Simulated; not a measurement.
Most stable of the computed structures of the (115) surface of diamond against the chemical potentials. Δμ(H) counts from half an H2 molecule at 0 K. Candidates: 2 pairs of surface atoms bonded, one H, on a paired C at depth 0.0 Å [spin, 1.0 μB a cell]; 2 pairs of surface atoms bonded, one H, on a one-bond C at depth 0.5 Å [spin, 1.0 μB a cell]; 2 pairs of surface atoms bonded, H on every dangling bond; 2 pairs of surface atoms bonded, one H, on a paired C at depth 0.7 Å [spin, 1.0 μB a cell]; 2 pairs of surface atoms bonded, H on all but both atoms of one pair (paired C at depth 0.0 Å) [spin start, no net moment]; 2 pairs of surface atoms bonded, H on all but both atoms of one pair (paired C at depth 0.7 Å); 2 pairs of surface atoms bonded, H on 5 of 6 dangling bonds, none on a paired C at depth 0.7 Å [spin, 1.0 μB a cell]; unpaired: 0 pairs of surface atoms bonded, no caps (2 C–C bonds formed) [spin start, no net moment]; 2 pairs of surface atoms bonded, H on both atoms of one pair (paired C at depth 0.7 Å) alone [spin start, no net moment]; 2 pairs of surface atoms bonded, H on 5 of 6 dangling bonds, none on a paired C at depth 0.0 Å [spin, 1.0 μB a cell]; 2 pairs of surface atoms bonded, no caps [spin start, no net moment]; 2 pairs of surface atoms bonded, H on both atoms of one pair (paired C at depth 0.0 Å) alone [spin, 2.0 μB a cell]; 2 pairs of surface atoms bonded, H on 5 of 6 dangling bonds, none on a one-bond C at depth 0.5 Å [spin, 1.0 μB a cell]. Reservoirs: C: graphite. These are constructed structures in small cells; real faces may alloy, dewet or reconstruct in larger ones, and not all known structures of the face are among them. Slabs of about 12 Å with all that they carry, Fermi-Dirac smearing of 0.025 eV. Bottom of the slabs: built like the top, H on every dangling bond, free. Relaxed from the named starts with such symmetry as they have, on meshes of like density; energies extrapolated to zero smearing; no spin-orbit coupling, no U. Spin-polarised runs, if any, are marked in brackets, and their order is one that fits the cell; the others ran without spin.

Calculation: PBE (plane waves to 420 eV, PAW).

| Δμ(H) (eV) | lowest structure |
|---|---|
| -2.0 | unpaired: 0 pairs of surface atoms bonded, no caps |
| -1.5 | … |
| -1.0 | … |
| -0.5 | 2 pairs of surface atoms bonded, H on every dangling bond |
| 0.0 | 2 pairs of surface atoms bonded, H on every dangling bond |

### Question
Complete the blanks.

### Answer

- -1.5, lowest structure: 2 pairs of surface atoms bonded, H on both atoms of one pair (paired C at depth 0.7 Å) alone
- -1.0, lowest structure: 2 pairs of surface atoms bonded, H on every dangling bond
